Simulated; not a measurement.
**Response to strain in CsPbCl3**

Base system: CsPbCl₃ in the cubic perovskite structure (space group Pm-3m, No. 221; a = 5.736 Å). Axes: x, y, z lie along the cube axes.

Strains are applied to the cell and any free atomic positions relax.

All numbers come from PBE (plane waves to 420 eV, PAW, no spin-orbit coupling).

Notes on the quantities. energy relative to the base: free energy F; pressure: mean of the normal stresses, compression positive.

```json
[
 {"change": "base", "energy relative to the base": "0 meV/atom", "hole mass": "0.22 mₑ (at R)", "pressure": "0.00 GPa", "shortest interatomic distance": "2.868 Å"},
 {"change": "uniaxial strain ε_zz = −3.00 %", "energy relative to the base": "+5.9 meV/atom", "hole mass": "0.18 mₑ along z, 0.22 mₑ across (at R)", "pressure": "0.76 GPa", "shortest interatomic distance": "2.782 Å"},
 {"change": "uniaxial strain ε_zz = −2.40 %", "energy relative to the base": "+3.7 meV/atom", "hole mass": "0.18 mₑ along z, 0.22 mₑ across (at R)", "pressure": "0.59 GPa", "shortest interatomic distance": "2.799 Å"},
 {"change": "uniaxial strain ε_zz = −1.80 %", "energy relative to the base": "+2.0 meV/atom", "hole mass": "0.19 mₑ along z, 0.22 mₑ across (at R)", "pressure": "0.43 GPa", "shortest interatomic distance": "2.816 Å"},
 {"change": "uniaxial strain ε_zz = −1.20 %", "energy relative to the base": "+0.9 meV/atom", "hole mass": "0.20 mₑ along z, 0.22 mₑ across (at R)", "pressure": "0.28 GPa", "shortest interatomic distance": "2.833 Å"},
 {"change": "uniaxial strain ε_zz = −0.60 %", "energy relative to the base": "+0.2 meV/atom", "hole mass": "–", "pressure": "0.13 GPa", "shortest interatomic distance": "2.851 Å"}
]
```

With Pb present, leaving out spin-orbit coupling can change the band edges. The levels and masses belong to the bands next to the band gap. Masses are band curvatures over ±0.01 Å⁻¹ around the edge. Whether these cells are dynamically stable was not tested. Many cubic perovskites are stable only at high temperature; tilts and polar distortions were not tested. This is not the structure that CsPbCl3 has at room temperature and ambient pressure.

The program is an electronic-structure code.
